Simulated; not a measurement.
N on the 1x1 (100) surface of rock-salt TiN (cut with top plane N + Ti), one in a 2x2 cell, energies for each (36.1 Å²). Energies are against ½ N2(g), without zero-point or thermal terms; each row is named by its start.

Host crystal: rock-salt TiN, a metal or without a clear band gap (PBE).

Calculation: PBE (plane waves to 420 eV, PAW).

Set-up: 33 atoms, 6.5 Å thick at the start under the adsorbate (thin: gaps and levels are the slab's own); mesh 5x5x1; 0.1 eV smearing; dipole correction on; 16 atoms held, the rest relaxed; each run with such symmetry as its start has; spin where the adsorbate may keep a moment, no spin-orbit, no U, no dispersion correction.

A negative adsorption energy means that the adsorbate is more stable on the surface than in its reference. Starts that drift may end in the same place. Heights count from the host atoms within 0.3 Å of the top one.

```csv
starting site,E_ads (eV),height (Å),nearest host atom (Å),bonded to,Δ work function (eV),lateral drift (Å),moment (μB)
top N (the adsorbate paired with a surface N atom),1.45,1.14,N 1.34,N + 4 Ti,1.07,0.0,0.0
top Ti,2.33,1.67,Ti 1.67,Ti,3.40,0.0,0.3
hollow N-N-Ti-Ti,1.66,1.40,Ti 1.87,2 Ti,1.91,0.0,–
bridge N-Ti (span 2.1 Å) (the adsorbate paired with a surface N atom),1.37,1.17,N 1.37,N + 3 Ti,1.13,0.7,–
```
